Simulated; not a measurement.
Surface energies

Each row is the mean of a relaxed slab's two faces; brackets name the reservoirs of atoms in excess. Values in J/m². TiO2 is anatase, SnO2 is of the rutile type.

All numbers come from an electronic-structure code, plane waves with PAW, its PAW set soft_1, cutoff 420 eV, 500 eV for r2SCAN. The structures are at rest with PBE, within the held lattices; other levels are single points on them. HSE06 runs on coarser k-point meshes, mended by the PBE difference between the two meshes. Neutral cells; Fermi-Dirac smearing of at most 0.05 eV in the solids, energies taken to zero width. The lattices are those relaxed with PBE, so at other levels the solids can be strained, which adds to the spread. A dispersion term (D3(BJ), or D4 for r2SCAN) was computed beside these levels and is taken off wherever the name lacks it. Space groups of crystals are read within 0.01 Å. No zero-point or thermal terms. Cells are local rest points, mostly with their start's symmetry. Spin-orbit coupling is left out. No correction for cell size: the slabs are thin, and the two SnO2(110) rows, which differ in thickness, show that their surface energies aren't converged with it.

```
system                                              PBE  r2SCAN  HSE06  PBEsol  RPBE
-------------------------------------------------  ----  ------  -----  ------  ----
TiO2(101), 18 atoms on 20 Å², ends O | O; no spin  0.43    0.66   0.58    0.58  0.25
SnO2(110), 18 atoms on 22 Å², ends O | O           1.02    1.35   1.26    1.18  0.85
MgO(100), 16 atoms on 9 Å², ends Mg/O | Mg/O       0.88    1.14   1.04       ?  0.69
SnO2(110), 12 atoms on 22 Å², ends O | O           0.86    1.19   1.09    1.03  0.67
```

**Question.** Fill in the missing entries.

**Answer.** 
- MgO(100), 16 atoms on 9 Å², ends Mg/O | Mg/O, PBEsol: 1.06
